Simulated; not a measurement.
## Alloy series in InSb

Start from InSb in the zinc blende structure (space group F-43m, No. 216).

```xyz
2
Lattice="0.0000 3.3173 3.3173 3.3173 0.0000 3.3173 3.3173 3.3173 0.0000" Properties=species:S:1:pos:R:3 pbc="T T T"
Sb     4.9760     4.9760     4.9760
In     0.0000     0.0000     0.0000
```

The other end (x = 1) is InAs in the zinc blende structure (space group F-43m, No. 216): 29.60 Å³/atom, gap zero.

As replaces a fraction x of Sb; each row is one arrangement (x, atoms in the cell, starting space group or random), fully relaxed.

Computed with PBE, no spin-orbit coupling.

Notes on the quantities. deviation of the volume from the linear: Vegard-type) interpolation; mixing energy: to 0.01 eV only: unlike meshes or grids.

| case | deviation of the volume from the linear | density | mixing energy | shortest interatomic distance |
|---|---|---|---|---|
| base | – | 5.38 g/cm³ | – | 2.873 Å |
| x(As) = 0.25, 8 atoms, I-42m | -0.3 % | 5.39 g/cm³ | +0.01 eV/atom | 2.707 Å |
| x(As) = 0.25, 8 atoms, P-4m2 | -0.2 % | 5.38 g/cm³ | +0.01 eV/atom | 2.735 Å |
| x(As) = 0.25, 8 atoms, Amm2 | [?] | 5.37 g/cm³ | +0.02 eV/atom | 2.723 Å |
| x(As) = 0.5, 8 atoms, Cm | -0.4 % | 5.38 g/cm³ | +0.01 eV/atom | 2.678 Å |
| x(As) = 0.5, 4 atoms, P-4m2 | -0.3 % | 5.37 g/cm³ | +0.02 eV/atom | [?] |
| x(As) = 0.667, 6 atoms, I-4m2 | -0.3 % | 5.36 g/cm³ | +0.02 eV/atom | 2.702 Å |
| x(As) = 0.75, 8 atoms, P-4m2 | -0.3 % | 5.35 g/cm³ | +0.01 eV/atom | 2.694 Å |
| x(As) = 0.75, 8 atoms, Pmm2 | -0.3 % | 5.36 g/cm³ | +0.01 eV/atom | [?] |
| x(As) = 0.75, 8 atoms, Cm | -0.2 % | 5.35 g/cm³ | +0.01 eV/atom | [?] |

**Question.** Some entries are withheld; estimate them.

**Answer.** 
- x(As) = 0.25, 8 atoms, Amm2, deviation of the volume from the linear: -0.1 %
- x(As) = 0.5, 4 atoms, P-4m2, shortest interatomic distance: 2.717 Å
- x(As) = 0.75, 8 atoms, Pmm2, shortest interatomic distance: 2.672 Å
- x(As) = 0.75, 8 atoms, Cm, shortest interatomic distance: 2.660 Å

These are small ordered cells, not random alloys; other orderings at the same x differ. Spin-orbit coupling, missing from the scalar runs, can matter with Sb. No phonon test of stability was made. All final runs are without spin polarisation. Gaps under 0.05 eV, about the width of the smearing, are given as zero. A zero or small gap of In4Sb3As, InSb, InAs and In2SbAs can be the functional's error rather than a property of the material.
